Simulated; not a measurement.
The parent structure is ScAl₃ in the Cu3Au type structure (space group Pm-3m, No. 221; relaxed with 0.1 eV smearing).

```
ScAl3
1.0
    4.10667     0.00000     0.00000
    0.00000     4.10667     0.00000
    0.00000     0.00000     4.10667
Sc Al
1 3
Direct
  0.00000   0.00000   0.00000
  0.00000   0.50000   0.50000
  0.50000   0.00000   0.50000
  0.50000   0.50000   0.00000
```

Cartesian axes are those of the cell as printed.

All numbers come from plane-wave PAW DFT at the PBE level (unnamed code 420 eV), no SOC.

For the base:

```
Quantity            Value
---------------  --------
Volume per atom  17.31 Å³
```

Modification: biaxial strain −0.60 %, plane normal [001], relaxed out of plane (Cartesian); in-plane vectors clamped, the third vector and the atoms free.

How does this affect the energy relative to the base?

The energy rises by 0.8 meV/atom.

What happens to the volume per atom?

The volume per atom drops by 0.16 Å³ to 17.15 Å³.

Whether these cells are dynamically stable was not tested. All final runs are without spin polarisation.
